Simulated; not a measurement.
The reference is AgI in the rock salt structure (space group Fm-3m, No. 225; a = 6.1581 Å; a model cell, its experimental status unchecked).

(Cell as relaxed with PBE.)

Levels (PAW): PBE (420 eV, no spin-orbit coupling); PBEsol (420 eV, no SOC).

Each level relaxes its own structure.

| base | PBE | PBEsol |
|---|---|---|
| volume per atom | 29.19 Å³ | 26.80 Å³ |
| lattice parameter a | 6.158 Å | 5.985 Å |
| band gap | 0.72 eV | 0.38 eV |

It is then changed as follows: a hydrostatic pressure of 2.1 GPa.

```json
[
 {"quantity": "lattice parameter a", "PBE": "6.052 Å", "PBEsol": "___"},
 {"quantity": "gap character", "PBE": "indirect, L → X", "PBEsol": "___"},
 {"quantity": "shift of the gap caused by the change", "PBE": "-0.14 eV", "PBEsol": "___"},
 {"quantity": "band gap", "PBE": "0.58 eV", "PBEsol": "___"}
]
```

Task: Predict the PBEsol column.

Result: 
- lattice parameter a, PBEsol: 5.905 Å
- gap character, PBEsol: indirect, L → X
- shift of the gap caused by the change, PBEsol: -0.12 eV
- band gap, PBEsol: 0.26 eV

PBE's lattice parameter a lies 0.147 Å above PBEsol's (2.5 %); PBE's shift of the gap caused by the change lies 0.02 eV below PBEsol's; PBE's band gap lies 0.32 eV above PBEsol's; the two agree on the gap character. Neither level is exact; PBEsol is the comparison here, not a measurement.

With I present, leaving out spin-orbit coupling can change the band edges. Load acts through the strain it causes; cell and atoms are relaxed under it. Whether these cells are dynamically stable was not tested. This is not the structure that AgI has at room temperature and ambient pressure. The zero or small gap of AgI under pressure 2.1 GPa can change with the level of theory.
